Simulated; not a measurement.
The reference is SiC in the zinc blende structure (space group F-43m, No. 216; a = 4.380 Å). Axes: x, y, z lie along the cube axes.

Method: PBE, PAW, 420 eV (no spin-orbit coupling).

Before the change:

| Item | Result |
|---|---|
| Shortest interatomic distance | 1.896 Å |
| Smallest direct gap | 4.53 eV |

Perturbation: tensor shear ε_xy = +0.57 % (engineering shear γ = 0.0114); the atoms relax in the strained cell.

What does the calculation give for the shortest interatomic distance, energy relative to the base and smallest direct gap after the change?

The shortest interatomic distance decreases by 0.0045 Å, from 1.896 Å to 1.892 Å; the energy grows by 1.0 meV/atom; the smallest direct gap drops by 0.11 eV, from 4.53 eV to 4.42 eV.

Stability against distortions was not tested.
